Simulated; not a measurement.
C under a change: uniaxial strain ε_zz = +0.50 %

Start from C in the diamond structure (space group Fd-3m, No. 227; a = 3.532 Å). Axes: x, y, z lie along the cube axes.

It is then changed as follows: uniaxial strain ε_zz = +0.50 %, all other strain components held at zero, atoms relaxed at fixed cell.

All numbers come from DFT with LDA, PAW potentials and a 420 eV plane-wave cutoff, no spin-orbit coupling. Settings: 16×16×16 k-points, 0.05 eV Fermi–Dirac smearing.

```csv
quantity,base,changed,shift
volume per atom,5.51 Å³,5.53 Å³,+0.028 Å³
space group,Fd-3m (No. 227),I4_1/amd (No. 141),–
shortest interatomic distance,1.529 Å,1.532 Å,+0.003 Å
energy relative to the base (free energy F),0 meV/atom,+0.5 meV/atom,+0.5 meV/atom
"pressure (mean of the normal stresses, compression positive)",0.00 GPa,-2.32 GPa,-2.311 GPa
band gap,4.17 eV,4.10 eV,-0.077 eV
gap character,–,"indirect, Γ → Γ–X (75 % along)",–
smallest direct gap,5.62 eV,5.56 eV,-0.06 eV
"valence-band top at Γ (three highest levels, from the VBM)","0.00, 0.00, 0.00 eV","0.00, 0.00, -0.08 eV",–
"valley order (the lowest conduction-band minima on the path, energy above the VBM, named in the base's zone)","a point along ⟨100⟩, about 1.3 Å⁻¹ from Γ 4.17 eV","a point along [100], about 1.3 Å⁻¹ from Γ 4.10 eV; a point along [001], about 1.3 Å⁻¹ from Γ 4.21 eV",–
"stress (xx, yy, zz, yz, xz, xy; compression positive)",–,"(-0.73, -0.73, -5.50, 0.00, 0.00, 0.00) GPa",–
```

Final structure:

```
C
1.0
    0.00000     1.76587     1.77470
    1.76587     0.00000     1.77470
    1.76587     1.76587     0.00000
C
2
Cartesian
  0.00000   0.00000   0.00000
  0.88294   0.88294   0.88735
```

Cost of the whole job for the changed cell (relaxation, final SCF and bands): about 6 core-seconds (a rough figure).

Stability against distortions was not tested. k-point labels follow each cell's own Brillouin zone.
